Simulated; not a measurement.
Structures of equal composition on the (111) surface of germanium: P on one of 4 surface atoms, no caps; P on one of 4 atoms under the surface, no caps. The slabs share one bottom face, and each structure is named by its start. These are constructed structures in small cells; real faces may alloy, dewet or reconstruct in larger ones, and not all known structures of the face are among them. Slabs of about 15 Å with all that they carry, Fermi-Dirac smearing of 0.025 eV. Bottom of the slabs: built like the top, H on every dangling bond, free. Relaxed from the named starts with such symmetry as they have, on meshes of like density; energies extrapolated to zero smearing; no spin-orbit coupling, no U. Spin-polarised runs, if any, are marked in brackets, and their order is one that fits the cell; the others ran without spin. Where a second, spin-polarised start was run, the lower counts.

Computed with PBE (plane waves to 420 eV, PAW).

Question: Put the candidates in order of energy per 1x1 cell, lowest first, for PBE.

Answer: P on one of 4 atoms under the surface, no caps (0.000 eV (like top atoms buckled by 0.9 Å) [spin start, no net moment], no gap over 0.04 eV on the mesh), P on one of 4 surface atoms, no caps (0.018 eV (like top atoms buckled by 0.9 Å) [spin start, no net moment], no gap over 0.04 eV on the mesh)
